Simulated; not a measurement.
**KZnF3: energy against strain**

KZnF3 (cubic perovskite, Pm-3m, 14.063 Å³/atom at rest, cube axes along x, y and z) under a strain ε along a cube axis (axis z), the other axes held. PBE in a plane-wave DFT program (PAW, default set), 420 eV, 8×8×8 Γ-centred mesh, Fermi-Dirac smearing 0.05 eV; ions are relaxed within the symmetry of each cell.

Here s stands for strain and y for E less E0.

```
strain (%)  E less E0 (meV/atom)
----------  --------------------
-1.20                       0.79
-0.60                       0.20
0.00                        0.00
0.60                        0.20
1.20                        0.70
3.00                           ?
```

Question: Using a parabola, estimate the missing y at s = 3.00 from the other rows, showing the fit.

Answer: Least squares gives y = 0.009 - 0.0300·s + 0.5119·s². Residuals (row less fit): 0.008, -0.011, -0.009, 0.025, -0.010; standard error 0.022 (degrees of freedom: 2). Twice the quadratic coefficient over the volume, 2 × 0.5119 meV × 10⁴ × 0.1602 / 14.063 Å³, is the elastic constant C11 = 117 ± 4 GPa. At the withheld row, y = 0.009 - 0.0300 × 3.0 + 0.5119 × 3.0² = 4.526 meV/atom. The calculation gives 4.08 meV/atom, 0.446 meV/atom below the prediction (10.9 % of the range of y in the table). The row lies outside the fitted rows, so this is an extrapolation. From the scatter of the fitted rows alone, a prediction at this place has a standard error of 0.143 meV/atom, so the miss is 3.1 times that.

One order more, fitted to all 11 runs of the series, follows each within 0.01, so the miss is the next term of a smooth law. The primitive cell can neither tilt nor turn polar against its symmetry, as such crystals can under strain. Rows are the converged runs of the series near zero and its far end; series whose fitted rows scatter by over a few per cent of the range, as at a crossing or softening among them, aren't shown in this form. Most that stay on the fit to the last digits aren't either.
